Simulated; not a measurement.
Base system: RuP2 (space group Pnnm, No. 58; a = 5.103 Å, b = 5.869 Å, c = 2.862 Å).

Now apply this change: the cell is scaled by 1.0248 in all directions; the atoms relax in the strained cell.

Levels (PAW): PBEsol (420 eV, no spin-orbit coupling); HSE06 (420 eV, without spin-orbit coupling).

The geometry is relaxed with PBEsol.

```
Quantity           Value
---------------  -------
PBEsol band gap  0.55 eV
```

### Question
What does HSE06 give at this geometry for the band gap?

### Answer
The band gap rises by 0.57 eV to 1.12 eV.

Single points use the geometry relaxed with PBEsol. HSE06 gaps are upper bounds (no full band path). No phonon test of stability was made.
